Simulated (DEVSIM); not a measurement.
Device: illuminated CdTe p-on-n cell, one wavelength, at 300 K.

```csv
layer (left to right),material,thickness (μm),Nd (cm⁻³),Na (cm⁻³),τn (s),τp (s),absorption coefficient (cm⁻¹)
1,CdTe,0.140,-,1.7e18,2.4e-8,1.2e-8,9100
2,CdTe,4.70,6.6e16,-,5.1e-8,5.1e-8,9100
```

Left contact: ohmic, minority electron recombination velocity 7000 cm/s. Right contact: ohmic, minority hole recombination velocity 8000 cm/s. Voltage is applied to the left contact. Recombination: SRH at mid-gap, radiative, Auger. Light enters at the left, 1.2e18 photons cm⁻² s⁻¹, one pass, no reflection. Mobility is constant in doping.

This is a model device: material constants are rounded textbook-type values typed into the input, and sizes, dopings and lifetimes were drawn at random. Values at 300 K; Nc and Nv go as T^1.5, mobilities as T to minus their exponent, the gap by Varshni's rule with the affinity fixed.

| parameter | CdTe |
|---|---|
| gap (eV) | 1.5 |
| affinity (eV) | 4.28 |
| permittivity | 10.2 |
| Nc (cm⁻³) | 8e17 |
| Nv (cm⁻³) | 1.8e19 |
| μn (cm²/Vs) | 1000 |
| μp (cm²/Vs) | 80 |
| T exponent of μn | 1.7 |
| T exponent of μp | 1.5 |
| B (cm³/s) | 1e-10 |
| Cn (cm⁶/s) | 1e-30 |
| Cp (cm⁶/s) | 1e-30 |
| Varshni α (eV/K) | 0.00031 |
| Varshni β (K) | 108 |

DEVSIM, 1D drift-diffusion, Boltzmann statistics, complete ionisation; no tunnelling, impact ionisation, image-force lowering or self-heating.

The temperature was swept, all else fixed.

| temperature (K) | potential step across the device at zero bias (V) | share of generated pairs collected at short circuit | short-circuit current (mA/cm²) | fill factor |
|---|---|---|---|---|
| 250 | 1.421 | 0.798 | 152 | 0.89 |
| 300 | 1.374 | 0.790 | 150 | 0.87 |
| 350 | 1.325 | 0.783 | 149 | 0.85 |
| 400 | 1.274 | 0.776 | 147 | 0.82 |
| 450 | 1.220 | 0.770 | 146 | 0.80 |
| 500 | 1.166 | 0.765 | 145 | 0.77 |

From the first row to the last the potential step across the device at zero bias goes from 1.421 to 1.166. From the first row to the last the share of generated pairs collected at short circuit goes from 0.798 to 0.765.
